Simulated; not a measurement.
Energy from pressure between two volumes: CdTe (R3m, 2 atoms in the cell)

```xyz
2
Lattice="0.0000 3.2497 3.2497 3.2497 0.0000 3.2497 3.2497 3.2497 0.0000" Properties=species:S:1:pos:R:3 pbc="T T T"
Cd     0.0289     0.0289     0.0289
Te     1.6249     1.6249     1.6249
```

Method: PBE (plane waves, PAW).

Settings: basis.ecutwfc = 1010 eV; kpoints.mp_grid.grid = 7 7 7; hamiltonian.xc = pbe; hamiltonian.pseudopotentials = {kind: paw} (the program's default PAW files); scf.occupations.method = fermi_dirac; scf.occupations.width = 0.05 eV. This cutoff ends a ladder whose last two steps agree within 1 meV/atom.

The second cell is the first with its lattice scaled by 0.98, at the same fractional positions.

The starting cell has typed, rounded lattice constants, without a prior relaxation at this level. Its lattice was rescaled by up to half a per cent. One atom was moved a little off its site on purpose. The program's pressure includes its estimate of the finite-basis (Pulay) stress.

| cell | volume (Å³/atom) | pressure (GPa) | F less the first cell's (meV/atom) |
|---|---|---|---|
| first | 34.3193 | 2.21 | 0.00 |
| second | 32.3010 | 5.36 | ? |

Question: Estimate the energy of the second cell from the pressures, and the bulk modulus between the two volumes.

Answer: With P = −dF/dV, the trapezoid gives ΔF ≈ −(P₁ + P₂)/2 · ΔV = −(3.785 GPa) · (-2.0183 Å³) = 47.68 meV/atom (1 eV/Å³ = 160.22 GPa). The modulus at fixed fractional positions is B = −ΔP/Δln V = 52 GPa, a mean over the interval; zero pressure lies outside it, so this is not the modulus at equilibrium. P(V) is curved, so the trapezoid lies high by about |ΔV|³·B·(1 + B′)/(12·V̄²) = 1.00 meV/atom for an assumed B′ = 4, which leaves 46.68 meV/atom. The runs gave 46.66 meV/atom, a miss of 0.02 meV/atom. Cases were kept where this miss is small, so the page shows the method and is no test of it.

Left out of this page: 15 runs of the series outside the window shown, repeating another row's setting, or not comparable.

Keys are those of the program.
